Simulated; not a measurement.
Start from Ta₂GaC (space group P6_3/mmc, No. 194; a = 3.095 Å, c = 13.490 Å; a cell from a computed database, its experimental status unchecked).

One thing is altered: hydrostatic tension (pressure −2 GPa).

Levels (PAW): PBEsol (420 eV, scalar-relativistic without spin-orbit coupling); PBEsol+SOC (420 eV, spin-orbit coupling included).

The geometry is relaxed with PBEsol.

PBEsol pressure: -2.0 GPa

Q: Predict the pressure from PBEsol+SOC.

A: The pressure falls by 0.2 GPa to -2.2 GPa.

Single points use the geometry relaxed with PBEsol. The spin-orbit shifts are approximate. Load acts through the strain it causes; cell and atoms are relaxed under it. No phonon test of stability was made. The runs without spin-orbit coupling are not spin-polarised.
